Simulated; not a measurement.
## A computed series for Al2CdS4: response to strain

The reference is Al₂CdS₄ (space group I-4, No. 82).

```xyz
7
Lattice="-2.7606 2.7606 5.0769 2.7606 -2.7606 5.0769 2.7606 2.7606 -5.0769" Properties=species:S:1:pos:R:3 pbc="T T T"
Al     0.0000     0.0000     5.0769
Al     2.7606     0.0000     2.5384
Cd     0.0000     0.0000     0.0000
S      4.0189     1.4804     1.3813
S     -1.2583     1.2802     6.4582
S      1.4804     1.5024    -1.3813
S      1.2802     1.2583     3.6956
```

Cartesian axes are those of the cell as printed.

Strains are applied to the cell with its other strains held at zero, and any free atomic positions relax. Band edges are read on a Γ-centred 9×9×9 k-mesh, so the turn between direct and indirect is the one seen on that mesh; a finer mesh could shift it.

All numbers come from an electronic-structure code, PBEsol, PAW, cutoff 420 eV, no spin-orbit coupling.

Computed cases, in order: uniaxial strain ε_xx = −3.00 %; uniaxial strain ε_xx = −2.25 %; uniaxial strain ε_xx = −1.50 %; uniaxial strain ε_xx = −0.75 %; the unstrained base.

Between which two neighbouring cases does the gap turn between direct and indirect?

Between uniaxial strain ε_xx = −1.50 % (2.88 eV, direct at Γ) and uniaxial strain ε_xx = −0.75 % (2.85 eV, indirect, k = (1/3, -1/3, -0.222) in the run's primitive reciprocal basis → Γ). The whole series: uniaxial strain ε_xx = −3.00 %: 2.89 eV, direct at Γ; uniaxial strain ε_xx = −2.25 %: 2.89 eV, direct at Γ; uniaxial strain ε_xx = −1.50 %: 2.88 eV, direct at Γ; uniaxial strain ε_xx = −0.75 %: 2.85 eV, indirect, k = (1/3, -1/3, -0.222) in the run's primitive reciprocal basis → Γ; the unstrained base: 2.82 eV, indirect, k = (0.222, -0.222, 1/3) in the run's primitive reciprocal basis → Γ.

Semilocal Kohn–Sham gaps tend to fall short of experiment. Stability against distortions was not tested. k-point labels follow each cell's own Brillouin zone.
